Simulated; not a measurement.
Starting geometry of a relaxation of a model of amorphous carbon (C₆₄), as a machine-learned potential (CHGNet) left it. It is a model cell: composition and starting density were chosen by hand, and all elements were melted together.

```yaml
crystal:
  lattice:
    - [8.59977, 0.00000, 0.00000]
    - [0.00000, 8.59977, 0.00000]
    - [0.00000, 0.00000, 8.59977]
  atoms:
    - { symbol: C, position: [0.45869, 0.10727, 0.68552] }
    - { symbol: C, position: [0.75323, 0.66272, 0.05614] }
    - { symbol: C, position: [0.46878, 0.86892, 0.48813] }
    - { symbol: C, position: [0.75679, 0.70368, 0.69717] }
    - { symbol: C, position: [0.73186, 0.39608, 0.95602] }
    - { symbol: C, position: [0.42857, 0.02164, 0.55692] }
    - { symbol: C, position: [0.65207, 0.15551, 0.87216] }
    - { symbol: C, position: [0.05689, 0.20137, 0.38678] }
    - { symbol: C, position: [0.21258, 0.68203, 0.17298] }
    - { symbol: C, position: [0.46437, 0.18653, 0.11396] }
    - { symbol: C, position: [0.48235, 0.74175, 0.19566] }
    - { symbol: C, position: [0.96455, 0.33001, 0.31055] }
    - { symbol: C, position: [0.51042, 0.08621, 0.84064] }
    - { symbol: C, position: [0.87642, 0.60907, 0.30761] }
    - { symbol: C, position: [0.14758, 0.41003, 0.76673] }
    - { symbol: C, position: [0.04576, 0.65772, 0.63438] }
    - { symbol: C, position: [0.39882, 0.13002, 0.96442] }
    - { symbol: C, position: [0.16087, 0.53727, 0.65195] }
    - { symbol: C, position: [0.24469, 0.17927, 0.90862] }
    - { symbol: C, position: [0.82914, 0.27859, 0.04236] }
    - { symbol: C, position: [0.37167, 0.30575, 0.18382] }
    - { symbol: C, position: [0.85166, 0.04203, 0.26005] }
    - { symbol: C, position: [0.63559, 0.32608, 0.84643] }
    - { symbol: C, position: [0.20978, 0.21425, 0.47070] }
    - { symbol: C, position: [0.08834, 0.15023, 0.96573] }
    - { symbol: C, position: [0.02112, 0.40801, 0.86614] }
    - { symbol: C, position: [0.61899, 0.14083, 0.14860] }
    - { symbol: C, position: [0.21655, 0.75138, 0.00358] }
    - { symbol: C, position: [0.83218, 0.28754, 0.22717] }
    - { symbol: C, position: [0.30602, 0.49272, 0.58168] }
    - { symbol: C, position: [0.21303, 0.92976, 0.44281] }
    - { symbol: C, position: [0.11635, 0.87065, 0.99922] }
    - { symbol: C, position: [0.98495, 0.27589, 0.96007] }
    - { symbol: C, position: [0.73948, 0.12462, 0.02011] }
    - { symbol: C, position: [0.86782, 0.01527, 0.08879] }
    - { symbol: C, position: [0.61705, 0.73714, 0.29069] }
    - { symbol: C, position: [0.02198, 0.99640, 0.01657] }
    - { symbol: C, position: [0.31249, 0.33359, 0.53794] }
    - { symbol: C, position: [0.33390, 0.81982, 0.41005] }
    - { symbol: C, position: [0.81091, 0.53523, 0.97720] }
    - { symbol: C, position: [0.63825, 0.72685, 0.96303] }
    - { symbol: C, position: [0.51470, 0.38328, 0.74093] }
    - { symbol: C, position: [0.44179, 0.52953, 0.69035] }
    - { symbol: C, position: [0.15453, 0.52529, 0.22070] }
    - { symbol: C, position: [0.00805, 0.49148, 0.27940] }
    - { symbol: C, position: [0.73380, 0.16265, 0.27084] }
    - { symbol: C, position: [0.60510, 0.78040, 0.45169] }
    - { symbol: C, position: [0.92482, 0.54174, 0.86381] }
    - { symbol: C, position: [0.62364, 0.70847, 0.80147] }
    - { symbol: C, position: [0.00851, 0.76107, 0.49935] }
    - { symbol: C, position: [0.91335, 0.64327, 0.73657] }
    - { symbol: C, position: [0.74869, 0.66267, 0.21901] }
    - { symbol: C, position: [0.33484, 0.73909, 0.26592] }
    - { symbol: C, position: [0.36885, 0.72634, 0.92687] }
    - { symbol: C, position: [0.25681, 0.28786, 0.78759] }
    - { symbol: C, position: [0.28186, 0.06853, 0.48479] }
    - { symbol: C, position: [0.73751, 0.73268, 0.53684] }
    - { symbol: C, position: [0.39840, 0.27003, 0.67873] }
    - { symbol: C, position: [0.98120, 0.04776, 0.37159] }
    - { symbol: C, position: [0.45912, 0.67129, 0.77341] }
    - { symbol: C, position: [0.27352, 0.40891, 0.20287] }
    - { symbol: C, position: [0.48958, 0.73742, 0.03241] }
    - { symbol: C, position: [0.87258, 0.69315, 0.44415] }
    - { symbol: C, position: [0.05607, 0.90843, 0.44004] }
```

Computed with PBE, scalar-relativistic without spin-orbit coupling (plane waves to 420 eV, PAW). Sampling: one k-point at (1/4, 1/4, 1/4); Fermi-Dirac width 0.05 eV; no spin polarisation. The cell is held.

Bonds are counted up to C-C 1.80 Å.

What does the relaxation do?

The energy falls by 52 meV/atom in 31 steps, and the largest force component goes from 2.42 to 0.019 eV/Å. The run converged. Stress components of up to 6.2 GPa stay. Mean coordination at one set of cut-offs (metal atoms count anions alone where O, N, F or Cl are present): C 3.00 to 3.09. A later run seeded with moments lost them.

Which 6 atoms move most, and how (Å, apart from the cell's own change and a common shift)?


| atom | dx | dy | dz |
|---|---|---|---|
| C40 | -0.39 | 0.13 | -0.39 |
| C49 | 0.28 | -0.31 | 0.22 |
| C32 | 0.06 | -0.20 | 0.38 |
| C9 | -0.17 | 0.29 | -0.21 |
| C60 | 0.20 | -0.20 | 0.20 |
| C46 | -0.26 | 0.12 | 0.14 |
